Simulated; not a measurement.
The parent structure is LaN in the rock salt structure (space group Fm-3m, No. 225; a model cell).

```cif
data_LaN
_chemical_formula_sum 'La1 N1'
_space_group_name_H-M_alt 'P 1'
_space_group_IT_number 1
_cell_length_a 3.75505
_cell_length_b 3.75505
_cell_length_c 3.75505
_cell_angle_alpha 60.000
_cell_angle_beta 60.000
_cell_angle_gamma 60.000
loop_
_space_group_symop_operation_xyz
  'x, y, z'
loop_
_atom_site_label
_atom_site_type_symbol
_atom_site_fract_x
_atom_site_fract_y
_atom_site_fract_z
_atom_site_occupancy
La1 La 0.50000 0.50000 0.50000 1
N1 N 0.00000 0.00000 0.00000 1
```

Level of theory: PBE, PAW, cutoff 420 eV, scalar-relativistic without spin-orbit coupling.

For the base:

```
Item       Result
--------  -------
Pressure  0.0 GPa
```

The change: every lattice vector is stretched by 0.44 %, atoms relaxed at fixed cell.

**Question.** What does the calculation give for the pressure after the change?

**Answer.** The pressure goes from zero to -1.6 GPa.

**Question.** How does this affect the energy relative to the base?

**Answer.** The energy rises by 1.2 meV/atom.

The cells carry an imposed strain or load. Whether these cells are dynamically stable was not tested. The base started in P3_121 and relaxed to Fm-3m at this level. All final runs are without spin polarisation. Gaps under 0.05 eV, about the width of the smearing, are given as zero.
